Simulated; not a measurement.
We consider CdI2 (P3m1, No. 156, 9 atoms in the cell; start mp-570437; a measured phase of this formula has another space group), described by r²SCAN+rVV10 (PAW).

Run with plane-wave cutoff 500 eV, 12×12×2 k mesh (along the axes of the cell as run), Fermi–Dirac smearing 0.05 eV, scalar-relativistic PAW data made under PBE.

Cell (relaxed at this level):

```cif
data_Cd3I6
_chemical_formula_sum 'Cd3 I6'
_space_group_name_H-M_alt 'P3m1'
_space_group_IT_number 156
_space_group_name_Hall 'P 3 -2"'
_cell_length_a 4.24533
_cell_length_b 4.24533
_cell_length_c 20.71640
_cell_angle_alpha 90.000
_cell_angle_beta 90.000
_cell_angle_gamma 120.000
loop_
_atom_site_label
_atom_site_type_symbol
_atom_site_symmetry_multiplicity
_atom_site_Wyckoff_symbol
_atom_site_fract_x
_atom_site_fract_y
_atom_site_fract_z
_atom_site_occupancy
Cd1 Cd 1 a 0.00000 0.00000 0.08318 1
Cd2 Cd 1 b 0.33333 0.66667 0.41673 1
Cd3 Cd 1 b 0.33333 0.66667 0.75008 1
I1 I 1 a 0.00000 0.00000 0.66704 1
I2 I 1 c 0.66667 0.33333 0.83313 1
I3 I 1 c 0.66667 0.33333 0.16624 1
I4 I 1 a 0.00000 0.00000 0.33367 1
I5 I 1 b 0.33333 0.66667 0.00014 1
I6 I 1 c 0.66667 0.33333 0.49980 1
```

Give the computed band gap.


* **band gap**: 2.68 eV (on the SCF k mesh)

Note: the relaxation could not lower the start's symmetry, so the cell can be a saddle point above a distorted one.

Spin–orbit coupling is not included; with these elements it can move the gap by several tenths of an eV or more.

A start named mp-… is a Materials Project structure, which need not be a measured phase.

The program is a quantum-chemistry and plane-wave code.
